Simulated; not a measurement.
Start of a relaxation of (Sn)13/(CdTe)1 zinc blende (110) superlattice on Sn (the substrate's cell is 0.1 % off cubic on its mesh, so the two in-plane strains differ):

```
CELL_PARAMETERS angstrom
      4.71039     0.00000     0.00000
      0.00000     6.65201     0.00000
      0.00000     0.00000    32.95469
ATOMIC_POSITIONS crystal
  Sn 0.00000 0.00000 0.00000
  Sn 0.50000 0.25000 0.00000
  Sn 0.50000 0.50000 0.07147
  Sn 0.00000 0.75000 0.07147
  Sn 0.00000 0.00000 0.14294
  Sn 0.50000 0.25000 0.14294
  Sn 0.50000 0.50000 0.21440
  Sn 0.00000 0.75000 0.21440
  Sn 0.00000 0.00000 0.28587
  Sn 0.50000 0.25000 0.28587
  Sn 0.50000 0.50000 0.35734
  Sn 0.00000 0.75000 0.35734
  Sn 0.00000 0.00000 0.42881
  Sn 0.50000 0.25000 0.42881
  Sn 0.50000 0.50000 0.50027
  Sn 0.00000 0.75000 0.50027
  Sn 0.00000 0.00000 0.57174
  Sn 0.50000 0.25000 0.57174
  Sn 0.50000 0.50000 0.64321
  Sn 0.00000 0.75000 0.64321
  Sn 0.00000 0.00000 0.71468
  Sn 0.50000 0.25000 0.71468
  Sn 0.50000 0.50000 0.78614
  Sn 0.00000 0.75000 0.78614
  Sn 0.00000 0.00000 0.85761
  Sn 0.50000 0.25000 0.85761
  Cd 0.50000 0.50000 0.92881
  Te 0.00000 0.75000 0.92881
```

These are PBE (plane waves to 420 eV, PAW) values and carry that method's errors. No spin–orbit coupling. Its k-point mesh 7×5×1, Fermi–Dirac width 0.01 eV.

Held fixed: cell quantities a, b, angles; free forces relaxed under 0.02 eV/Å.

What does it relax into, and how much energy is released?

The energy falls by 0.164 eV, and the end has space group Pmm2, which the start had and the run cannot lower.

```
CELL_PARAMETERS angstrom
      4.71039     0.00000     0.00000
      0.00000     6.65201     0.00000
      0.00000     0.00000    33.06439
ATOMIC_POSITIONS crystal
  Sn 0.00000 0.01921 0.00415
  Sn 0.50000 0.26719 0.99813
  Sn 0.50000 0.49002 0.07249
  Sn 0.00000 0.74055 0.07188
  Sn 0.00000 0.99521 0.14291
  Sn 0.50000 0.24569 0.14420
  Sn 0.50000 0.49567 0.21527
  Sn 0.00000 0.74624 0.21456
  Sn 0.00000 0.99545 0.28603
  Sn 0.50000 0.24590 0.28642
  Sn 0.50000 0.49594 0.35762
  Sn 0.00000 0.74601 0.35744
  Sn 0.00000 0.99573 0.42881
  Sn 0.50000 0.24580 0.42881
  Sn 0.50000 0.49594 0.50000
  Sn 0.00000 0.74601 0.50017
  Sn 0.00000 0.99545 0.57158
  Sn 0.50000 0.24590 0.57119
  Sn 0.50000 0.49567 0.64234
  Sn 0.00000 0.74624 0.64306
  Sn 0.00000 0.99521 0.71470
  Sn 0.50000 0.24569 0.71342
  Sn 0.50000 0.49002 0.78512
  Sn 0.00000 0.74055 0.78573
  Sn 0.00000 0.01921 0.85346
  Sn 0.50000 0.26719 0.85948
  Cd 0.50000 0.51341 0.92881
  Te 0.00000 0.77889 0.92881
```
